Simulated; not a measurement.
A geometry from early in the relaxation of O on the 1x1 (111) surface of fcc Rh, one in a 2x1 cell, started at the site 'hollow Rh-Rh-Rh over Rh at depth 4.4 Å'.

```yaml
crystal:
  lattice:
    - [5.41644, 0.00000, 0.00000]
    - [-1.35411, 2.34539, 0.00000]
    - [0.00000, 0.00000, 26.00000]
  atoms:
    - { symbol: Rh, position: [0.16667, 0.66667, 0.37435] }
    - { symbol: Rh, position: [0.66667, 0.66667, 0.37435] }
    - { symbol: Rh, position: [0.33333, 0.33334, 0.45810] }
    - { symbol: Rh, position: [0.83333, 0.33334, 0.45810] }
    - { symbol: Rh, position: [0.00000, 0.00000, 0.54190] }
    - { symbol: Rh, position: [0.50000, 0.00000, 0.54190] }
    - { symbol: Rh, position: [0.16667, 0.66667, 0.62565] }
    - { symbol: Rh, position: [0.66667, 0.66667, 0.62565] }
    - { symbol: O, position: [0.33333, 0.33333, 0.68181] }
```

Slab: 9 atoms, 6.5 Å thick at the start under the adsorbate (thin: gaps and levels are the slab's own); k 6x12x1, smearing 0.1 eV, dipole-corrected; one frame; symmetry of the start imposed; no spin, no spin-orbit, no U, no dispersion correction.

**Question.** Which of the free atoms feel forces over three tenths of the largest with PBE, and what are they? Held atoms (counted from 1): 1, 2, 3, 4.

**Answer.** 

```
atom  Fx (eV/Å)     Fy     Fz
----  ---------  -----  -----
O9         0.10   0.06  -2.74
Rh7        0.21   0.12   2.29
Rh8       -0.37  -0.22   1.11
```
